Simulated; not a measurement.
**Response to strain in KNbO3**

The reference is KNbO3 in the cubic perovskite structure (space group Pm-3m, No. 221; a = 3.986 Å). Axes: x, y, z lie along the cube axes.

Strains are applied to the cell and any free atomic positions relax.

The values are results of PBEsol/PAW, no spin-orbit coupling, not measurements.

Notes on the quantities. pressure: mean of the normal stresses, compression positive; energy relative to the base: free energy F.

```csv
change,pressure,energy relative to the base,smallest direct gap
base,0.00 GPa,0 meV/atom,2.18 eV
uniaxial strain ε_xx = −1.06 %,[?],[?],2.18 eV
uniaxial strain ε_yy = −5.80 %,14.49 GPa,+69 meV/atom,2.15 eV
uniaxial strain ε_zz = −0.75 %,1.47 GPa,+1.0 meV/atom,2.18 eV
```

Question: What belongs in the blanks?

Answer: 
- uniaxial strain ε_xx = −1.06 %, pressure: 2.11 GPa
- uniaxial strain ε_xx = −1.06 %, energy relative to the base: +2.0 meV/atom

Stability against distortions was not tested. Many cubic perovskites are stable only at high temperature; tilts and polar distortions were not tested. This is not the structure that KNbO3 has at room temperature and ambient pressure.
